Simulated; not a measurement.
The reference is GaN in the rock salt structure (space group Fm-3m, No. 225; a = 4.2195 Å; a model cell).

One thing is altered: 0.131 electrons added to each cell, a density of 7.0×10^21 cm⁻³, with a uniform compensating background at fixed cell and a 300 K Fermi–Dirac width.

Method: PBEsol/PAW, spin-orbit coupling left out.

Base, band edges from the VBM (valence, conduction): X -3.11, 0.54; W -4.70, 5.11; L -0.18, 4.61; Γ -0.54, 2.27; K -2.17, 3.13; U -2.17, 3.13 eV.

Give the band edges at the high-symmetry points of the new zone, measured from its valence-band maximum.


```csv
point,valence edge (eV),conduction edge (eV)
Γ,-0.54,2.26
X,-3.12,0.55
U,-2.18,3.13
K,-2.18,3.13
L,-0.18,4.57
W,-4.70,5.12
```

The gap is 0.55 eV, indirect, K–Γ (52 % along) → X.

Charged cell with a jellium background: band edges are those of the host's band count, energies are not comparable with the neutral cell, and many-body gap narrowing is missing. No phonon test of stability was made. This is not the structure that GaN has at room temperature and ambient pressure.
